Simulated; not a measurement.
A structure of Cd(S,Se) alloy cell Cd2SSe (wurtzite start) off equilibrium:

```
CELL_PARAMETERS angstrom
      8.59945     0.00015     0.00026
     -4.29960     7.44721    -0.00024
      0.00042    -0.00021    14.03476
ATOMIC_POSITIONS crystal
  Cd 0.17315 0.34704 0.00572
  Cd 0.17880 0.34050 0.49498
  Cd 0.17266 0.82599 0.99993
  Cd 0.16679 0.83229 0.49992
  Cd 0.66722 0.33368 0.00094
  Cd 0.66157 0.33953 0.49427
  Cd 0.65317 0.82630 0.00604
  Cd 0.65975 0.82083 0.50191
  Cd 0.32572 0.17149 0.25572
  Cd 0.32601 0.15350 0.74665
  Cd 0.33929 0.66103 0.25449
  Cd 0.33917 0.67895 0.75214
  Cd 0.83973 0.15988 0.24701
  Cd 0.82786 0.15421 0.74678
  Cd 0.82837 0.67440 0.25606
  Cd 0.84042 0.68023 0.74459
  S  0.16836 0.33619 0.18865
  Se 0.16950 0.33842 0.68631
  Se 0.16798 0.83181 0.19036
  S  0.16690 0.82983 0.68402
  Se 0.66659 0.33392 0.19155
  Se 0.66759 0.33574 0.68565
  S  0.66385 0.83149 0.18868
  S  0.66288 0.82967 0.68560
  S  0.33092 0.16266 0.43857
  Se 0.32890 0.16613 0.93735
  S  0.33414 0.66978 0.43776
  S  0.33481 0.66603 0.93561
  Se 0.83246 0.16358 0.43777
  Se 0.83586 0.16336 0.93810
  S  0.83600 0.67027 0.43919
  Se 0.83357 0.67126 0.93567
```

Level of theory: PBE (plane waves to 420 eV, PAW). Scalar-relativistic, without spin–orbit coupling. Its k-point mesh 4×4×2, Fermi–Dirac width 0.01 eV.

Task: What forces act on the atoms (eV/Å, in the order given), and what is the pressure?

Result: 
```json
[
 {"atom": "Cd1", "Fx": "0.021", "Fy": "-0.149", "Fz": "-0.129"},
 {"atom": "Cd2", "Fx": "-0.109", "Fy": "-0.071", "Fz": "0.065"},
 {"atom": "Cd3", "Fx": "-0.144", "Fy": "0.097", "Fz": "-0.012"},
 {"atom": "Cd4", "Fx": "0.005", "Fy": "0.005", "Fz": "-0.067"},
 {"atom": "Cd5", "Fx": "-0.024", "Fy": "0.003", "Fz": "-0.097"},
 {"atom": "Cd6", "Fx": "0.100", "Fy": "-0.076", "Fz": "0.024"},
 {"atom": "Cd7", "Fx": "0.136", "Fy": "0.067", "Fz": "-0.094"},
 {"atom": "Cd8", "Fx": "-0.003", "Fy": "0.127", "Fz": "-0.056"},
 {"atom": "Cd9", "Fx": "0.145", "Fy": "-0.076", "Fz": "-0.139"},
 {"atom": "Cd10", "Fx": "-0.005", "Fy": "0.176", "Fz": "-0.011"},
 {"atom": "Cd11", "Fx": "-0.116", "Fy": "0.087", "Fz": "-0.036"},
 {"atom": "Cd12", "Fx": "0.028", "Fy": "-0.148", "Fz": "-0.086"},
 {"atom": "Cd13", "Fx": "-0.137", "Fy": "0.062", "Fz": "0.032"},
 {"atom": "Cd14", "Fx": "0.004", "Fy": "0.143", "Fz": "-0.062"},
 {"atom": "Cd15", "Fx": "0.123", "Fy": "-0.073", "Fz": "-0.142"},
 {"atom": "Cd16", "Fx": "-0.022", "Fy": "-0.148", "Fz": "0.063"},
 {"atom": "S17", "Fx": "0.029", "Fy": "0.040", "Fz": "0.103"},
 {"atom": "Se18", "Fx": "0.014", "Fy": "-0.035", "Fz": "-0.006"},
 {"atom": "Se19", "Fx": "-0.013", "Fy": "-0.011", "Fz": "0.112"},
 {"atom": "S20", "Fx": "0.017", "Fy": "0.035", "Fz": "0.020"},
 {"atom": "Se21", "Fx": "-0.030", "Fy": "0.027", "Fz": "0.046"},
 {"atom": "Se22", "Fx": "-0.015", "Fy": "-0.043", "Fz": "-0.054"},
 {"atom": "S23", "Fx": "-0.007", "Fy": "-0.053", "Fz": "0.102"},
 {"atom": "S24", "Fx": "-0.022", "Fy": "0.014", "Fz": "0.025"},
 {"atom": "S25", "Fx": "-0.050", "Fy": "0.062", "Fz": "0.019"},
 {"atom": "Se26", "Fx": "0.078", "Fy": "-0.044", "Fz": "0.034"},
 {"atom": "S27", "Fx": "0.069", "Fy": "-0.052", "Fz": "0.055"},
 {"atom": "S28", "Fx": "-0.025", "Fy": "0.051", "Fz": "0.121"},
 {"atom": "Se29", "Fx": "0.054", "Fy": "-0.010", "Fz": "-0.022"},
 {"atom": "Se30", "Fx": "-0.076", "Fy": "0.005", "Fz": "0.081"},
 {"atom": "S31", "Fx": "-0.065", "Fy": "0.014", "Fz": "0.081"},
 {"atom": "Se32", "Fx": "0.038", "Fy": "-0.026", "Fz": "0.030"}
]
```

Pressure: -0.45 GPa.
